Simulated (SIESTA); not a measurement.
SIESTA 5.4.2, DFT, PBE, numerical atomic orbitals DZP, PseudoDojo PBE standard norm-conserving (rewritten from UPF to PSML): InAgTe2 (from the phase in space group 122, mp-22386) (Ag2In2Te4), 8 atoms. Basis and mesh were picked for this test and aren't claimed converged.

```json
{
 "cell": "7.91, 7.91, 7.91 Å; 131.4, 131.4, 71.1°",
 "task": "scf",
 "k mesh": "4×4×4",
 "PAO.BasisSize": "DZP",
 "PAO.EnergyShift": "0.01 Ry",
 "MeshCutoff": "300 Ry",
 "ElectronicTemperature": "300 K",
 "MaxSCFIterations": "200",
 "SCF.DM.Tolerance": "0.0001",
 "Diag.ParallelOverK": "true",
 "SolutionMethod": "diagon (default)",
 "Diag.Algorithm": "Divide-and-Conquer (default)",
 "SCF.H.Tolerance": "0.001 eV (default)",
 "k-points": "44",
 "basis_orbitals": "146",
 "electrons": "128",
 "real_space_mesh": "80×80×54"
}
```

Settings of this run: SCF.Mixer.Method = linear, SCF.Mixer.Weight = 0.25, SCF.Mixer.History = 6, SCF.Mix = Hamiltonian, SCF.Mix.First = true; 2 ranks.

```tsv
iteration	FreeEng (eV)	dDmax	dHmax (eV)
1	-23423.174499	1.169649	25.936737
2	-23450.645337	0.400769	4.645291
3	-23451.747439	0.074622	1.996677
4	-23451.869360	0.024556	1.054538
5	-23451.901471	0.009894	0.626353
6	-23451.913198	0.005826	0.392543
7	-23451.917921	0.003378	0.254709
8	-23451.919915	0.002132	0.172397
9	-23451.920783	0.001366	0.117233
10	-23451.921169	0.000885	0.080164
11	-23451.921344	0.000578	0.055132
12	-23451.921425	0.000380	0.038130
13	-23451.921464	0.000252	0.026511
14	-23451.921482	0.000167	0.018524
15	-23451.921490	0.000112	0.013001
16	-23451.921495	0.000075	0.009162
17	-23451.921497	0.000050	0.006481
18	-23451.921498	0.000034	0.004601
19	-23451.921499	0.000025	0.003276
20	-23451.921499	0.000019	0.002339
21	-23451.921499	0.000014	0.001675
22	-23451.921499	0.000011	0.001202
23	-23451.921499	0.000008	0.000864
```

It converged after 23 SCF iterations.

Question: Which change of one setting makes this cycle converge in far fewer steps?

Answer: Several could match; the one computed here: SCF.Mixer.Method = Broyden (11 SCF iterations), all else kept. The first change moves the result by: energy equal as printed, forces (largest component) 0.0020 meV/Å, pressure under 0.001 GPa. Counts are of single runs.
